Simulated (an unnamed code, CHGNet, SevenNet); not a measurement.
**Formation enthalpy of ScCl₃ (R-3, No. 148) at several levels of theory**

No measured value is used here.

```json
[
 {"level (code)": "CHGNet-r²SCAN (CHGNet)", "value (eV/atom)": "-2.502"},
 {"level (code)": "SevenNet-0 (SevenNet)", "value (eV/atom)": "-2.248"},
 {"level (code)": "SevenNet-l3i5 (SevenNet)", "value (eV/atom)": "-2.171"},
 {"level (code)": "LDA (unnamed code)", "value (eV/atom)": "-2.359"},
 {"level (code)": "PBE (unnamed code)", "value (eV/atom)": "-2.179"},
 {"level (code)": "PBEsol (unnamed code)", "value (eV/atom)": "?"},
 {"level (code)": "PBE-D3(BJ) (unnamed code)", "value (eV/atom)": "-2.266"},
 {"level (code)": "PBE-D4 (unnamed code)", "value (eV/atom)": "?"},
 {"level (code)": "r²SCAN (unnamed code)", "value (eV/atom)": "-2.455"},
 {"level (code)": "r²SCAN-D4 (unnamed code)", "value (eV/atom)": "?"},
 {"level (code)": "r²SCAN+rVV10 (unnamed code)", "value (eV/atom)": "-2.520"}
]
```

Q: Complete the blanks.

A: 
- PBEsol (unnamed code), value (eV/atom): -2.206
- PBE-D4 (unnamed code), value (eV/atom): -2.292
- r²SCAN-D4 (unnamed code), value (eV/atom): -2.509

CHGNet-r²SCAN, SevenNet-0, SevenNet-l3i5: a reference is a gas molecule, outside the model's training data. SevenNet-0: the cell moved over 20 % in volume from its start. Each level is taken at its own relaxed cell. The unnamed code's density-functional and Hartree–Fock values are scalar-relativistic unless marked +SOC, with PAW data made under PBE.

Machine-learned potentials (CHGNet-r²SCAN, SevenNet-0, SevenNet-l3i5) are trained on DFT data, which may include these solids.
